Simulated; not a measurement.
The parent structure is GaAgSe₂ in the chalcopyrite structure (space group I-42d, No. 122).

```yaml
crystal:
  lattice:
    - [-2.95827, 2.95827, 5.55152]
    - [2.95827, -2.95827, 5.55152]
    - [2.95827, 2.95827, -5.55152]
  atoms:
    - { symbol: Ag, position: [0.75000, 0.25000, 0.50000] }
    - { symbol: Ag, position: [0.00000, 0.00000, 0.00000] }
    - { symbol: Ga, position: [0.25000, 0.75000, 0.50000] }
    - { symbol: Ga, position: [0.50000, 0.50000, 0.00000] }
    - { symbol: Se, position: [0.15011, 0.12500, 0.52511] }
    - { symbol: Se, position: [0.59989, 0.62500, 0.47489] }
    - { symbol: Se, position: [0.37500, 0.84989, 0.97489] }
    - { symbol: Se, position: [0.87500, 0.40011, 0.02511] }
```

All numbers come from Kohn–Sham DFT with the PBEsol functional, run with PAW and 420 eV plane waves, no SOC.

Base values:

```
Property                            Value
----------------------------  -----------
Gap between the host's bands      0.23 eV
Gap character                 direct at Γ
```

Perturbation: electron doping at 2.0×10^21 cm⁻³ (0.389 per cell), with a uniform compensating background at fixed cell and a 300 K Fermi–Dirac width.

How does this affect the gap between the host's bands, Fermi level from band edge and gap character?

The gap between the host's bands falls by 0.05 eV to 0.18 eV; the Fermi level relative to the doped band's edge (positive inside the band; to 0.05 eV) is +1.40 eV; the gap character remains direct at Γ.

Carriers are added with a uniform compensating background; total energy and stress of such cells depend on the potential's zero and are not compared; many-body gap narrowing is missing at this level. No phonon test of stability was made. A zero or small gap of GaAgSe2 can be the functional's error rather than a property of the material.
